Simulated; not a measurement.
The parent structure is W2C (space group P-3m1, No. 164; a = 3.035 Å, c = 4.656 Å).

Method: PBE-D3(BJ), without spin-orbit coupling.

Before the change:

```
Quantity            Value
---------------  --------
Volume per atom  12.38 Å³
```

Modification: every C is replaced by Pb, then cell and atoms are relaxed.

Tabulated Pauling electronegativity and covalent radius: C 2.55, 0.76 Å; Pb 2.33, 1.46 Å.

Q: Estimate the effect on the volume per atom.

A: The volume per atom increases by 7.76 Å³ to 20.14 Å³.

Stability against distortions was not tested. As relaxed here, PbW2 is a hypothetical phase, not in the database extracts checked. All final runs are without spin polarisation. PbW2 changed shape or symmetry markedly on relaxing and may have left the parent's structure type. The program warned that a D3 coordination switch lies within reach, so dispersion energies are less smooth here.
